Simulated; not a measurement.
Take Ti in the hcp (Mg type) structure (space group P6_3/mmc, No. 194; relaxed with 0.1 eV smearing) as the base.

```
Ti
1.0
    2.93978     0.00000     0.00000
   -1.46989     2.54592     0.00000
    0.00000     0.00000     4.65400
Ti
2
Direct
  0.66667   0.33333   0.75000
  0.33333   0.66667   0.25000
```

Cartesian axes are those of the cell as printed.

The values are results of plane-wave PAW DFT at the PBE level (unnamed code 420 eV), scalar-relativistic without spin-orbit coupling, not measurements.

The change: every lattice vector is stretched by 2.00 %, atoms relaxed at fixed cell.

Predict the stress tensor and what it implies for the stiffness.

Stress of the strained cell less that of the base (GPa, compression positive):
```
   -5.9     0.0     0.0
    0.0    -5.9     0.0
    0.0     0.0    -6.0
```

Then B = −ΔP/(ΔV/V₀) with ΔV/V₀ = 0.0612 gives secant stiffness values (nonlinear terms included at this strain): B (at held cell shape, above the free-shape value) ≈ 97 GPa.

As a check, the harmonic strain energy −½ V₀ Δσ:ε is 19 meV/atom; the computed energy rise is 21 meV/atom.

Whether these cells are dynamically stable was not tested. The final runs are not spin-polarised.
